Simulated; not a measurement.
**C: response to strain**

Consider C in the diamond structure (space group Fd-3m, No. 227; a = 3.5538 Å). Axes: x, y, z lie along the cube axes.

Strains are applied to the cell and any free atomic positions relax; under biaxial strain the out-of-plane vector relaxes too.

All numbers come from PBEsol (PAW, without spin-orbit coupling).

```tsv
biaxial strain, plane normal [001], relaxed out of plane (%)	out-of-plane strain (%)
0	0.00
0.5	-0.13
1	-0.26
1.5	?
3	-0.76
```

Q: Fit ε⊥ = −νε + γε² (strains in %) to the rows shown and predict the withheld row.

A: Least squares on the printed values gives ν = 0.26 (the biaxial Poisson response) and γ = 0.003 (largest residual 0.00 %); this predicts -0.39 %, and the run gives -0.39 %, in agreement.

No phonon test of stability was made.
